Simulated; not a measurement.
Start from CsPbBr₃ in the cubic perovskite structure (space group Pm-3m, No. 221).

```
CELL_PARAMETERS angstrom
      6.00278     0.00000     0.00000
      0.00000     6.00278     0.00000
      0.00000     0.00000     6.00278
ATOMIC_POSITIONS crystal
  Cs 0.00000 0.00000 0.00000
  Pb 0.50000 0.50000 0.50000
  Br 0.50000 0.00000 0.50000
  Br 0.00000 0.50000 0.50000
  Br 0.50000 0.50000 0.00000
```

Cartesian axes are those of the cell as printed.

The values are results of PBE, no SOC, not measurements.

It is then changed as follows: an isotropic linear strain of −1.80 %, atoms relaxed at fixed cell.

**Question.** Predict the stress tensor and what it implies for the stiffness.

**Answer.** Stress of the strained cell less that of the base (GPa, compression positive):
```
   1.15    0.00    0.00
   0.00    1.15    0.00
   0.00    0.00    1.15
```

Then B = −ΔP/(ΔV/V₀) with ΔV/V₀ = -0.0530 gives secant stiffness values (nonlinear terms included at this strain): B ≈ 22 GPa.

As a check, the harmonic strain energy −½ V₀ Δσ:ε is 8.4 meV/atom; the computed energy rise is 7.8 meV/atom.

Stability against distortions was not tested. Many cubic perovskites are stable only at high temperature; tilts and polar distortions were not tested. This is not the structure that CsPbBr3 has at room temperature and ambient pressure.
